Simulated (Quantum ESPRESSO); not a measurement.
A series of runs on SiO2 (P3_221, 9 atoms in the cell)

```xyz
9
Lattice="4.8703 0.0000 0.0000 -2.4352 4.2178 0.0000 0.0000 0.0000 5.3806" Properties=species:S:1:pos:R:3 pbc="T T T"
Si    -1.1416     1.9773     1.7935
Si     1.2936     2.2405     0.0000
Si     2.2832     0.0000     3.5871
O     -1.0772     3.0851     2.9476
O      0.3020     1.7424     1.1541
O      0.7752     3.6082     4.7411
O      3.2104     0.6096     2.4330
O      1.3579     1.1327     4.2265
O      2.7372     2.4755     0.6395
```

Base run A: PBEsol, GBRV 1.5 ultrasoft (PBESOL) pseudopotentials (Quantum ESPRESSO 7.5), self-consistent single point.

Its settings: ecutwfc = 40 Ry; ecutrho = 200 Ry; occupations = fixed; potentials = {Si: si_pbesol_v1.uspp.F.UPF, O: o_pbesol_v1.2.uspp.F.UPF}; K_POINTS = automatic 6 6 5 0 0 0; nbnd = 30; conv_thr = 1e-08 Ry; mixing_beta = 0.4.

The starting cell comes from a database of computed structures (which also holds hypothetical and non-ambient phases and stackings), without a prior relaxation at this level. Its lattice was rescaled by a random factor within 2.5 % of one. In the base run, with a pressure of about 9 GPa the cell is away from its equilibrium volume at this level.

ΔF is the free energy per atom less that of run A. 

```csv
run,"mixing_beta, mixing_mode",ΔF (meV/atom),pressure (GPa),largest force (eV/Å),gap on the mesh (eV),iterations
A,"0.4, default",0.00,9.12,0.546,6.052,11
B,"0.2, plain",0.00,9.13,0.546,6.052,11
C,"0.5, plain",0.00,9.13,0.546,6.052,9
D,"0.2, TF",0.00,9.12,0.546,6.052,17
E,"0.5, TF",0.00,9.14,0.546,6.052,12
F,"0.2, local-TF",0.00,9.12,0.546,6.052,14
G,"0.5, local-TF",0.00,9.13,0.547,6.052,10
```

Runs B, C, D, E, F, G gave the same state as A (within 1 meV/atom). The fewest iterations to that state were 9 (C); the most were 17.
